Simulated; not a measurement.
Al (fcc), Σ9 (114) [1-10] symmetric tilt. One Ga atom replaces one Al atom in a bicrystal of 34 atoms (one solute to 35 Å² of one boundary, a high coverage); atoms relaxed, cell held. Energies count from the site farthest from both boundaries, which lies only 3.9 Å away; negative means that the solute is drawn to the site. The cell is neutral. k-points: Γ-centred 3×11×2 mesh; occupations: Fermi-Dirac, 0.10 eV; spin polarisation not allowed. Spin-orbit coupling is left out.

Sites tried, by distance from the nearest boundary plane (Å): 0.00, 0.00, 1.35, 1.38.

Does Ga segregate by PBE run with an electronic-structure code, and with what energy at each site?

0.00 Å: -0.19 eV; 0.00 Å: -0.05 eV; 1.35 Å: -0.07 eV; 1.38 Å: -0.15 eV. The most favoured site tried binds it by 0.19 eV.
